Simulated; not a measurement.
# Band gap (eV)

Cell A: CaF2 (fluorite, Fm-3m), 3 atoms in the cell, k-point mesh 10×10×10 on the run's own vectors. Conventional cell: a = 5.512 Å, b = 5.512 Å, c = 5.512 Å, α = 90.00°, β = 90.00°, γ = 90.00°.

Cell B: MgO (rock salt, Fm-3m), 2 atoms in the cell, k-point mesh 14×14×14 on the run's own vectors. Conventional cell: a = 4.254 Å, b = 4.254 Å, c = 4.254 Å, α = 90.00°, β = 90.00°, γ = 90.00°.

Computed with an electronic-structure code (plane waves, PAW), its PAW set soft_1, cutoff 420 eV, 500 eV for r2SCAN. The structures are at rest with PBE; other levels are single points on them. HSE06 runs on coarser k-point meshes, which give the PBE gaps of the finer ones within 0.03 eV. Neutral cells; Fermi-Dirac smearing of at most 0.05 eV in the solids, energies taken to zero width. The lattices are those relaxed with PBE, so at other levels the solids can be strained, which adds to the spread. A dispersion term ran beside these levels; it doesn't touch the electrons. Gaps are highest filled to lowest empty Kohn-Sham level on the run's k-point mesh, states of defects and surfaces included; edges off the mesh make the true gap smaller, and under 0.08 eV counts as none.

```tsv
system	PBE	r2SCAN	HSE06
A	7.14 (indirect)	7.80 (indirect)	9.20
B	4.46 (direct)	5.35 (direct)	___
```

### Question
Complete the blanks.

### Answer

- B, HSE06: 6.17

The program is a first-principles code.
